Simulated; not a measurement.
PbSe, response to strain

Start from PbSe in the rock salt structure (space group Fm-3m, No. 225; a = 6.102 Å). Axes: x, y, z lie along the cube axes.

Strains are applied to the cell and any free atomic positions relax; under biaxial strain the out-of-plane vector relaxes too.

Calculations: DFT with PBEsol, PAW potentials and a 420 eV plane-wave cutoff, no spin-orbit coupling.

Candidates:
(a) biaxial strain −2.50 %, plane normal [001], relaxed out of plane
(b) biaxial strain −1.50 %, plane normal [001], relaxed out of plane
(c) biaxial strain −1.00 %, plane normal [001], relaxed out of plane

Notes on the quantities. energy relative to the base: free energy F.

**Question.** Order them by energy relative to the base, lowest first.

**Answer.** (c) biaxial strain −1.00 %, plane normal [001], relaxed out of plane (+2.7 meV/atom), (b) biaxial strain −1.50 %, plane normal [001], relaxed out of plane (+6.2 meV/atom), (a) biaxial strain −2.50 %, plane normal [001], relaxed out of plane (+18 meV/atom)

Stability against distortions was not tested. All final runs are without spin polarisation.
